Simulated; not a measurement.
# Response to strain in CdSe

Consider CdSe in the zinc blende structure (space group F-43m, No. 216; a = 6.1964 Å). Axes: x, y, z lie along the cube axes.

Strains are applied to the cell and any free atomic positions relax; under biaxial strain the out-of-plane vector relaxes too.

Computed with plane-wave PAW DFT at the PBE level (unnamed code 420 eV), no SOC.

```json
[
 {"biaxial strain, plane normal [001], relaxed out of plane (%)": "0", "out-of-plane strain (%)": "0.00"},
 {"biaxial strain, plane normal [001], relaxed out of plane (%)": "0.5", "out-of-plane strain (%)": "-0.71"},
 {"biaxial strain, plane normal [001], relaxed out of plane (%)": "1", "out-of-plane strain (%)": "?"},
 {"biaxial strain, plane normal [001], relaxed out of plane (%)": "1.5", "out-of-plane strain (%)": "-2.12"},
 {"biaxial strain, plane normal [001], relaxed out of plane (%)": "2", "out-of-plane strain (%)": "-2.83"},
 {"biaxial strain, plane normal [001], relaxed out of plane (%)": "2.5", "out-of-plane strain (%)": "-3.56"},
 {"biaxial strain, plane normal [001], relaxed out of plane (%)": "3", "out-of-plane strain (%)": "-4.29"}
]
```

**Question.** Fit ε⊥ = −νε + γε² (strains in %) to the rows shown and predict the withheld row.

**Answer.** Least squares on the printed values gives ν = 1.40 (the biaxial Poisson response) and γ = -0.011 (largest residual 0.01 %); this predicts -1.41 %, and the run gives -1.41 %, in agreement.

No phonon test of stability was made.
